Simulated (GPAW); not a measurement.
**A short convergence ladder for AlN (P6_3mc, 4 atoms in the cell)**

```xyz
4
Lattice="1.5472 -2.6799 0.0000 1.5472 2.6799 0.0000 0.0000 0.0000 4.9551" Properties=species:S:1:pos:R:3 pbc="T T T"
Al     1.5472    -0.8933     2.4775
Al     1.5472     0.8933     0.0000
N      1.5472    -0.8933     4.3704
N      1.5472     0.8933     1.8928
```

Base method: PBE, GPAW PAW datasets PBE (gpaw-data 1.0.1) (plane waves; GPAW).

Base settings: mode = pw; ecut = 900 eV; xc = PBE; kpts = 6 6 2; mesh shift (steps) = 0 0 0; occupations.name = fermi-dirac; occupations.width = 0.05 eV; nbands = -4; convergence.bands = -2; symmetry.symmorphic = false.

Core times come from one kind of shared machine, to one figure; runs under 30 s give none.

**The force threshold of a relaxation**

On AlN (P3m1, 4 atoms in the cell): one atom moved by 0.15 angstrom.

In this ladder: convergence.density = 1e-05 e/electron; optimizer = BFGS.

The mesh stays at the base's, so the ladder's end is converged at best in this setting alone.

Only quantities that move along the ladder and can be compared are tabulated; the gap is left out on so coarse a mesh.

| fmax | largest force left (eV/Å) | relaxation steps | core time / last (rough) |
|---|---|---|---|
| 0.2 eV/Å | 0.0796 | 3 | 0.8 |
| 0.1 eV/Å | 0.0796 | 3 | 0.7 |
| 0.05 eV/Å | 0.0331 | 4 | 0.9 |
| 0.03 eV/Å | 0.0127 | 5 | 1 |
| 0.02 eV/Å | 0.0127 | 5 | 0.9 |
| 0.01 eV/Å | 0.0025 | 6 | 1.0 |
| 0.005 eV/Å | 0.0025 | 6 | 1.0 |
| 0.002 eV/Å | 0.0014 | 7 | 1 |
| 0.001 eV/Å | 0.0005 | 9 | 1 |

Coarsest fmax that holds the largest force left within 0.01 eV/Å of the last step, with all finer ones: 0.01 eV/Å; the step before is off by 0.012 eV/Å.

On the base run: the starting cell has typed, rounded lattice constants, without a prior relaxation at this level. Its lattice was rescaled by up to half a per cent.
